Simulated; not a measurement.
**Response to strain in SrTiO3**

The parent structure is SrTiO3 in the cubic perovskite structure (space group Pm-3m, No. 221; a = 3.936 Å). Axes: x, y, z lie along the cube axes.

Strains are applied to the cell and any free atomic positions relax; under biaxial strain the out-of-plane vector relaxes too; under stress the whole cell relaxes.

Levels (PAW, earlier PAW set): PBE (420 eV, no spin-orbit coupling); r2SCAN (500 eV, no SOC).

The base cell above is that of PBE; each level relaxes its own structures.

```json
[
 {"case": "biaxial strain +0.75 %, plane normal [001], relaxed out of plane", "shift of the gap caused by the change, PBE": "-0.04 eV", "shift of the gap caused by the change, r2SCAN": "-0.04 eV"},
 {"case": "biaxial strain +2.56 %, plane normal [001], relaxed out of plane", "shift of the gap caused by the change, PBE": "-0.13 eV", "shift of the gap caused by the change, r2SCAN": "-0.14 eV"},
 {"case": "isotropic strain −5.78 %", "shift of the gap caused by the change, PBE": "+0.32 eV", "shift of the gap caused by the change, r2SCAN": "+0.37 eV"},
 {"case": "uniaxial strain ε_yy = +3.01 %", "shift of the gap caused by the change, PBE": "-0.11 eV", "shift of the gap caused by the change, r2SCAN": "-0.12 eV"},
 {"case": "uniaxial strain ε_zz = +1.08 %", "shift of the gap caused by the change, PBE": "-0.04 eV", "shift of the gap caused by the change, r2SCAN": "-0.05 eV"},
 {"case": "strain tensor (xx, yy, zz, yz, xz, xy) = (+1.34, −1.70, +0.83, +0.64, −0.08, −0.89) %", "shift of the gap caused by the change, PBE": "-0.08 eV", "shift of the gap caused by the change, r2SCAN": "-0.09 eV"},
 {"case": "uniaxial stress, 8 GPa compression along x", "shift of the gap caused by the change, PBE": "-0.03 eV", "shift of the gap caused by the change, r2SCAN": "-0.02 eV"},
 {"case": "strain tensor (xx, yy, zz, yz, xz, xy) = (+0.36, +0.71, +0.48, +0.11, −0.01, +1.24) %", "shift of the gap caused by the change, PBE": "-0.09 eV", "shift of the gap caused by the change, r2SCAN": "-0.10 eV"}
]
```

The two levels differ by at most about 0.05 eV. Near ties aside, they put the cases in the same order.

Stability under load was not tested beyond the relaxation. The final runs are not spin-polarised. Many cubic perovskites are stable only at high temperature; tilts and polar distortions were not tested.
